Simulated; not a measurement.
**Pb: response to strain**

The parent structure is Pb in the fcc (Cu type) structure (space group Fm-3m, No. 225; relaxed with 0.1 eV smearing).

```xyz
1
Lattice="0.0000 2.4671 2.4671 2.4671 0.0000 2.4671 2.4671 2.4671 0.0000" Properties=species:S:1:pos:R:3 pbc="T T T"
Pb     0.0000     0.0000     0.0000
```

Cartesian axes are those of the cell as printed.

Strains are applied to the cell and any free atomic positions relax.

Method: plane-wave PAW DFT at the PBEsol level (unnamed code 420 eV), spin-orbit coupling left out.

Notes on the quantities. energy relative to the base: free energy F; pressure: mean of the normal stresses, compression positive.

```json
[
 {"change": "base", "energy relative to the base": "0 meV/atom", "shortest interatomic distance": "3.489 Å", "pressure": "0.0 GPa"},
 {"change": "tensor shear ε_xy = +0.57 %", "energy relative to the base": "+0.2 meV/atom", "shortest interatomic distance": "3.469 Å", "pressure": "0.0 GPa"},
 {"change": "tensor shear ε_xy = +0.29 %", "energy relative to the base": "+0.1 meV/atom", "shortest interatomic distance": "3.479 Å", "pressure": "0.0 GPa"},
 {"change": "tensor shear ε_xy = +1.71 %", "energy relative to the base": "+2.2 meV/atom", "shortest interatomic distance": "3.429 Å", "pressure": "0.1 GPa"},
 {"change": "tensor shear ε_xy = +1.14 %", "energy relative to the base": "+1.0 meV/atom", "shortest interatomic distance": "3.449 Å", "pressure": "0.0 GPa"},
 {"change": "tensor shear ε_xy = +2.00 %", "energy relative to the base": "+3.0 meV/atom", "shortest interatomic distance": "3.419 Å", "pressure": "0.1 GPa"},
 {"change": "tensor shear ε_xy = +1.43 %", "energy relative to the base": "+1.5 meV/atom", "shortest interatomic distance": "3.439 Å", "pressure": "0.0 GPa"},
 {"change": "tensor shear ε_xy = +0.86 %", "energy relative to the base": "+0.6 meV/atom", "shortest interatomic distance": "3.459 Å", "pressure": "0.0 GPa"}
]
```

Stability against distortions was not tested.
